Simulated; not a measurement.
Consider VO$_{2}$ in the rutile structure (space group P4_2/mnm, No. 136; a = 4.5403 Å, c = 2.8303 Å; ferromagnetic).

Method: DFT with r2SCAN, PAW potentials and a 500 eV plane-wave cutoff, without spin-orbit coupling.

For the base:

| Item | Result |
|---|---|
| Volume per atom | 9.72 Å³ |
| c/a ratio | 0.623 |
| Magnetic state | ferromagnetic |

It is then changed as follows: a hydrostatic pressure of 30 GPa.

Q: Estimate the effect on the volume per atom.

A: The volume per atom falls by 0.887 Å³ (9.72 Å³ → 8.84 Å³).

Q: How does this affect the c/a ratio?

A: The c/a ratio grows by 0.003 (0.623 → 0.626).

Q: How does this affect the magnetic state?

A: The magnetic state is still ferromagnetic.

Other magnetic orders, which the real material may have, were not ruled out. Load acts through the strain it causes; cell and atoms are relaxed under it. Stability against distortions was not tested. Competing high-pressure phases were not computed. No Hubbard U is applied, and correlation can decide whether such a compound is a metal.
